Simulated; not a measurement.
## Input and output of a self-consistent single point for Li3N (P6/mmm, 4 atoms in the cell) (unnamed code)

Method of the run: PBE0, PAW files made with PBE (plane waves; the unnamed code).

Input as run:

Unnamed-code input:
```yaml
crystal:
  lattice:
    - [3.529594, 0.000000, 0.000000]
    - [-1.764797, 3.056718, 0.000000]
    - [0.000000, 0.000000, 3.769067]
  atoms:
    - { symbol: Li, position: [0.000000, 0.000000, 0.500000] }
    - { symbol: Li, position: [0.333333, 0.666667, 0.000000] }
    - { symbol: Li, position: [0.666667, 0.333333, 0.000000] }
    - { symbol: N, position: [0.000000, 0.000000, 0.000000] }
basis:
  ecutwfc: 420.0 eV
kpoints:
  mp_grid: { grid: [6, 6, 5] }
hamiltonian:
  xc: pbe0
  pseudopotentials: { paw: { folder: ./paw }, kind: paw }
scf:
  occupations: { method: fixed }
output:
  forces: true
  eigenvalues: true
  stress: true
```

The program printed (abridged):

```
WARN the atoms were moved onto the symmetric positions of the space group found under crystal.symmetry.tolerance 1.0e-5 (fractional …
WARN output.stress: scf.convergence.dr2_threshold = 1e-7 eV (the SCF's general default) is looser than the 4e-10 eV advised for a printed stress (1e-10 eV for …
WARN output.stress: scf.exx.energy_threshold = 1e-6 eV is looser than the 4e-8 eV advised for a stress under a hybrid functional (1e-8 eV for each atom of the …
WARN dft: RAYON_NUM_THREADS=1 ignored (pool sized by the plan → 1); use --threads N
Pseudopotentials: kind: paw
Pseudopotential: Li, paw, valence charge 3
Pseudopotential: N, paw, valence charge 5
davidson cushion auto → on  (no smearing: the cushion is to keep the highest requested band from converging to the state above it …
Crystal: 4 atoms, lattice volume = 40.664 Å³
Basis set: ecut = 420 eV, 787 PW (Γ), exchange–correlation on 48×48×54 points (8 copies of the dense FFT grid, shifted against one another)
Bands: 11, of which v1, the nominal top of the filled ones, is band 7 counted from 1 (6 counted from 0)
Symmetry: 24 space group operations
Space group: P6/mmm (ITA 191), of the structure as read, at distance tolerance 3.4e-5 Å
k-points: 21 of 180
PAW frozen core: N, regenerated for the run's functional, and the local potential with it
Initial density: superposition of atomic densities (chi_scale 0.1, normalization cell, long waves kept (reshape's long-wave potential 0.01 eV rms))
Initial wavefunctions: pseudopotential atomic-orbital guess
Eigensolver: davidson
Functional: x = pbe(κ = 0.804, μ = 0.2195149727645171), c = pbe(β = 0.06672455060314922), warm-up for x = 0.75 pbe(κ = 0.804, μ = 0.2195149727645171) + 0.25 exact, c = pbe(β = 0.06672455060314922)
   [... inner SCF lines left out ...]
SCF 1 stopped early in 6 iterations: F = -999.532309 eV  dr2 = 1.24e-5
Functional: x = 0.75 pbe(κ = 0.804, μ = 0.2195149727645171) + 0.25 exact, c = pbe(β = 0.06672455060314922)
Exchange kernel: α = 0.2500, full range, Wigner–Seitz truncation, v(0) = 12983.6265 eV·Å³, q-mesh 6×6×5, nearest image of the exchange supercell L = 18.85 Å, …
SCF 2 stopped early in 6 iterations: F = -999.684740 eV  dr2 = 3.40e-6
hybrid outer 1: dexx = +8.791e-3 eV, tail = 1.02e-5 eV
Exchange kernel: α = 0.2500, full range, Wigner–Seitz truncation, v(0) = 12983.6265 eV·Å³, q-mesh 6×6×5, nearest image of the exchange supercell L = 18.85 Å, …
SCF 3 converged in 3 iterations: F = -999.684793 eV  dr2 = 9.50e-9
hybrid outer 2: dexx = +5.869e-7 eV, tail = 2.29e-8 eV, Δε = 1.74e-3 eV (about 9.26e-5 eV left of the loop's levels)
hybrid SCF converged: 2 outer / 9 inner (+6 warm-up), last move |dexx| = 5.87e-7 eV, tail = 2.29e-8 eV
Stability not checked (fock_operator)
Free energy (F): -999.684793 eV
Frozen-core exchange: fock
Harris-Foulkes:  -999.684793 eV  (|F-HF|=8.82e-10)
Internal energy: -999.684793 eV  (E = F + TS)
E sigma→0 (E₀):  -999.684793 eV
Fermi energy:    1.660015 eV
--- Per-component energies (eV) ---
  E_band       = -292.129009
  E_kinetic    = 181.525841
  E_local      = -653.023219  (includes V_loc(G=0)·N_el)
  E_nonlocal   = -23.265666
  E_hartree    = 212.948000
  E_xc         = -68.253339
  E_vxc        = -87.046921  (∫ρ·V_xc dr)
  E_exx        = -53.648045  (= α·E_x^exact, valence–valence)
  E_paw        = -166.595911  (= ΣΔE_a)
  E_vpaw       = -28.918448  (= ΣTr[D̂ρ^β])
  E_aug_tail   = 0.001631  (compensation charges beyond the density's cutoff)
  E_ewald      = -429.352642
  E_core_change = -0.021442  (= ΣΔE_core)
  E_smearing   = -0.000000  (= −TS)
  E_closure    = -0.000001  (closes the sum)
  Σ components = -999.684793   (vs F -999.684793, Δ=0.00e0)
--- Forces (eV/Å), atoms counted from 1 ---
  atom   1  Li     0.00000000     0.00000000     0.00000000
   [... zero for the other atoms too ...]
  max |Σ_I F_I| component: 2.78e-17 eV/Å
--- Stress (GPa, compression-positive) ---
        3.658171       0.000000       0.000000
        0.000000       3.658171       0.000000
        0.000000       0.000000       3.591824
  P = ⅓ Tr σ = 3.6361 GPa (36.361 kbar)
  The stress holds the Pulay correction. Without it, at fixed plane waves, as pw.x and ABINIT print it: P = 3.5366 GPa
--- Band table (eV; the first three rows and the last of 21) ---
  k-point 0: bands = ["-45.6038", "-45.1610", "-45.1204", "-11.1996", "-0.1141", "1.4518", "1.4518", "4.5842", "11.4428", "11.4428", "12.8953"]
  k-point 1: bands = ["-45.6018", "-45.1609", "-45.1218", "-11.2235", "-0.6808", "1.5280", "1.5280", "5.7189", "11.7103", "11.7103", "12.4777"]
  k-point 2: bands = ["-45.5986", "-45.1608", "-45.1240", "-11.2619", "-1.3147", "1.6600", "1.6600", "7.5873", "11.5804", "12.2605", "12.2605"]
  k-point 20: bands = ["-45.3768", "-45.3768", "-45.1215", "-11.2008", "0.0872", "0.0872", "1.3400", "6.1287", "6.1287", "13.6000", "15.4759"]
```

The run converged, with 15 iterations in all over 3 SCF loops.

The starting cell comes from a database of computed structures (which also holds hypothetical and non-ambient phases and stackings), without a prior relaxation at this level. Its lattice was rescaled by a random factor within 2.5 % of one. With a pressure of about 4 GPa the cell is away from its equilibrium volume at this level. The unnamed code's pressure includes its estimate of the finite-basis (Pulay) stress. Another mesh or the band path of this cell gives a smaller gap, so this value is not converged in the mesh.
